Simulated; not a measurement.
Consider Pd in the fcc (Cu type) structure (space group Fm-3m, No. 225; a = 3.9428 Å). Axes: x, y, z lie along the cube axes.

All numbers come from PBE (plane waves to 420 eV, PAW, no spin-orbit coupling).

Strains are applied to the cell and any free atomic positions relax.

One change was made to it. Results:

```json
[
 {"quantity": "energy relative to the base (free energy F)", "base": "0 meV/atom", "after": "+4.8 meV/atom"},
 {"quantity": "pressure (mean of the normal stresses, compression positive)", "base": "0.0 GPa", "after": "4.0 GPa"},
 {"quantity": "band gap", "base": "zero", "after": "zero"}
]
```

What was done to the base?
A. uniaxial strain ε_zz = −0.66 %
B. uniaxial strain ε_xx = −3.45 %
C. strain tensor (xx, yy, zz, yz, xz, xy) = (−0.15, −1.08, −0.98, −0.58, +0.01, +0.24) %

C, strain tensor (xx, yy, zz, yz, xz, xy) = (−0.15, −1.08, −0.98, −0.58, +0.01, +0.24) %. For comparison, the energy relative to the base in the other runs: uniaxial strain ε_xx = −3.45 % gives +12 meV/atom; uniaxial strain ε_zz = −0.66 % gives +0.4 meV/atom.

Without a gap, meshes like the base's 20×20×20 leave anisotropic stresses uncertain by several tenths of a GPa, and small strain energies with them. Whether these cells are dynamically stable was not tested. The final runs are not spin-polarised.

The program is a code for electronic structure.
